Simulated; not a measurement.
# The (321) surface of fcc Au in its 1x1 cell, outermost plane spacing 0.56 Å in the ideal cut

Level of theory: PBE (plane waves to 420 eV, PAW).

Model: 19-atom slab, 10.0 Å thick at the start (thin: gaps and levels are the slab's own), 8x6x1 mesh, Fermi-Dirac 0.1 eV, dipole correction, all atoms relaxed; start symmetry kept, larger cells not searched; no spin, no spin-orbit, no U.

```yaml
surface energy (mean of both faces): 0.87 J/m^2
surface_energy_before_relaxation: 0.96 J/m²
work_function_of_the_top_face: 5.00 eV
energy_released_by_relaxation: 0.37 eV
cost: around 11 core-minutes (rough)
```
